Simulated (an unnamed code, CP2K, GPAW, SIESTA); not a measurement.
## Code comparison for FeAs2 (P1, 6 atoms in the cell)

Band-structure calculation.

```xyz
6
Lattice="5.2461 0.0000 0.0000 0.0000 5.9602 0.0000 0.0000 0.0000 2.8739" Properties=species:S:1:pos:R:3 pbc="T T T"
Fe     0.0251    -0.0286     0.0082
Fe     2.5391     2.9786     1.4290
As     0.9771     2.1625    -0.0473
As     4.3377     3.8138     0.0118
As     3.5380     0.8720     1.4178
As     1.6981     5.1023     1.4913
```

Shared settings, as the unnamed code writes them: kpoints.mp_grid.grid = 3 3 5; scf.occupations.method = fermi_dirac; scf.occupations.width = 0.01 eV. Potentials and cutoffs stand in the table.

| code | model | gap along the path (eV) | smallest direct gap (eV) | cutoff |
|---|---|---|---|---|
| SIESTA | LDA PW92, numerical atomic orbitals DZP, PseudoDojo LDA standard norm-conserving potentials (rewritten from UPF to PSML) | 0.19 | 0.46 | grid 350 Ry |
| GPAW | LDA (Perdew-Wang 92), GPAW PAW datasets LDA (gpaw-data 1.0.1) | 0.25 | 0.48 | 850 eV |
| CP2K | LDA (Pade form), GPW, DZVP-MOLOPT-SR-GTH basis, GTH-PADE potentials (GTH_POTENTIALS) | 0.25 | 0.50 | grid 600 Ry |
| unnamed code | LDA (PW92), PAW files made with PBE | 0.23 | 0.49 | 420 eV |

The spread over the programs that give each value: gap along the path within 0.06 eV; smallest direct gap within 0.04 eV.

SIESTA and CP2K use small atom-centred bases, whose incompleteness enters pressures, forces and empty levels differently from a plane-wave cutoff.

The starting cell comes from a database of computed structures (which also holds hypothetical and non-ambient phases and stackings), without a prior relaxation at this level. Its atoms were displaced at random from the sites of space group no. 58.

Left out of this page: Quantum ESPRESSO and Elk (not drawn, or without a comparable value).

Keys are those of the unnamed code.
